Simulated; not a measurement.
Si on the 1x1 (100) surface of rock-salt TiN (cut with top plane N + Ti), one in a 2x2 cell, energies for each (36.1 Å²). Energies are against solid silicon, per atom (not a free Si atom), without zero-point or thermal terms; each row is named by its start.

Host crystal: rock-salt TiN, a metal or without a clear band gap (PBE).

All values below come from PBE (plane waves to 420 eV, PAW).

Model: 33-atom slab, 6.5 Å thick at the start under the adsorbate (thin: gaps and levels are the slab's own), 5x5x1 mesh, Fermi-Dirac 0.1 eV, dipole correction, 16 atoms held, the rest relaxed; each run with such symmetry as its start has; spin in the two top-site runs only (hollow and bridge were run without spin, moment shown as –), no spin-orbit, no U, no dispersion correction.

A negative adsorption energy means that the adsorbate is more stable on the surface than in its reference. Starts that drift may end in the same place. Heights count from the host atoms within 0.3 Å of the top one.

```tsv
starting site	E_ads (eV)	height (Å)	nearest host atom (Å)	bonded to	Δ work function (eV)	lateral drift (Å)	moment (μB)
top N	0.72	1.73	N 1.82	N + 4 Ti	1.43	0.0	0.0
top Ti	3.21	2.67	Ti 2.55	Ti	1.70	0.0	1.7
hollow N-N-Ti-Ti	1.77	1.71	N 2.11	2 N + 2 Ti	1.03	0.0	–
bridge N-Ti (span 2.1 Å)	0.72	1.73	N 1.82	N + 4 Ti	1.43	1.1	–
```
